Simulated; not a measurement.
(MgO)6/(TiN)6 rock salt (001) superlattice on MgO +3.0%

A (001) superlattice of 6 layers of MgO and 6 of TiN (both in the rock salt type), in-plane lattice that of MgO strained by +3 %; the cell holds Mg6O6Ti6N6. TiN is a metal, and barriers are from its Fermi level to the edges of the other layer.

Method: PBE (plane waves to 420 eV, PAW). Spin–orbit coupling is left out; the runs are not spin-polarised. Its k-point mesh 12×12×2, Fermi–Dirac width 0.05 eV.

* **period**: 25.24 Å
* **in-plane lattice vector**: 3.098 Å
* **strain of bulk MgO held on this lattice, in plane and along the normal**: +3.00 %, then -1.85 %
* **strain of bulk TiN held on this lattice, in plane and along the normal**: +3.16 %, then -1.31 %
* **hole barrier (PBE)**: 3.32 eV
* **electron barrier (PBE)**: 0.73 eV

```yaml
crystal:
  lattice:
    - [3.09799, 0.00000, 0.00000]
    - [0.00000, 3.09799, 0.00000]
    - [0.00000, 0.00000, 25.23648]
  atoms:
    - { symbol: Mg, position: [0.00000, 0.00000, 0.00138] }
    - { symbol: O, position: [0.50000, 0.50000, 0.00153] }
    - { symbol: Mg, position: [0.50000, 0.50000, 0.08426] }
    - { symbol: O, position: [0.00000, 0.00000, 0.08425] }
    - { symbol: Mg, position: [0.00000, 0.00000, 0.16697] }
    - { symbol: O, position: [0.50000, 0.50000, 0.16698] }
    - { symbol: Mg, position: [0.50000, 0.50000, 0.24969] }
    - { symbol: O, position: [0.00000, 0.00000, 0.24969] }
    - { symbol: Mg, position: [0.00000, 0.00000, 0.33241] }
    - { symbol: O, position: [0.50000, 0.50000, 0.33242] }
    - { symbol: Mg, position: [0.50000, 0.50000, 0.41529] }
    - { symbol: O, position: [0.00000, 0.00000, 0.41514] }
    - { symbol: Ti, position: [0.00000, 0.00000, 0.50377] }
    - { symbol: N, position: [0.50000, 0.50000, 0.49980] }
    - { symbol: Ti, position: [0.50000, 0.50000, 0.58400] }
    - { symbol: N, position: [0.00000, 0.00000, 0.58358] }
    - { symbol: Ti, position: [0.00000, 0.00000, 0.66598] }
    - { symbol: N, position: [0.50000, 0.50000, 0.66744] }
    - { symbol: Ti, position: [0.50000, 0.50000, 0.75069] }
    - { symbol: N, position: [0.00000, 0.00000, 0.74923] }
    - { symbol: Ti, position: [0.00000, 0.00000, 0.83266] }
    - { symbol: N, position: [0.50000, 0.50000, 0.83308] }
    - { symbol: Ti, position: [0.50000, 0.50000, 0.91290] }
    - { symbol: N, position: [0.00000, 0.00000, 0.91686] }
```
